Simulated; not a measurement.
Take SiSe2 (space group Ibam, No. 72; a = 6.301 Å, b = 9.302 Å, c = 5.856 Å; made of chains) as the base.

It is then changed as follows: a hydrostatic pressure of 0.3 GPa.

Levels (PAW): PBEsol (420 eV, spin-orbit coupling left out); r2SCAN (500 eV, scalar-relativistic without spin-orbit coupling); HSE06 (420 eV, spin-orbit coupling left out).

One geometry, relaxed with PBEsol, under each level:

```json
[
 {"level": "PBEsol", "band gap": "1.55 eV", "lowest conduction level above the VBM at special points": "X 1.55 eV; Λ₀ 1.95 eV; G₀ 1.95 eV; Σ₀ 2.00 eV", "pressure": "0.30 GPa"},
 {"level": "r2SCAN", "band gap": "1.96 eV", "lowest conduction level above the VBM at special points": "X 1.96 eV; Λ₀ 2.38 eV; G₀ 2.38 eV; Σ₀ 2.42 eV", "pressure": "0.54 GPa"},
 {"level": "HSE06", "band gap": "___", "lowest conduction level above the VBM at special points": "___", "pressure": "–"}
]
```

Task: Give the withheld HSE06 results. Of the special points, HSE06 was evaluated only at X, Λ₀, G₀ and Γ, not at Σ₀.

Result: 
- HSE06, band gap: 2.53 eV
- HSE06, lowest conduction level above the VBM at special points: X 2.53 eV; Λ₀ 2.96 eV; G₀ 2.96 eV; Γ 3.69 eV

Single points use the geometry relaxed with PBEsol. Their cutoffs differ, which shifts pressures a little. The hybrid gap comes from the SCF mesh plus the semilocal run's edge points and a few special points and is an upper bound. Load acts through the strain it causes; cell and atoms are relaxed under it. Stability against distortions was not tested. No dispersion term is included in the PBEsol runs.
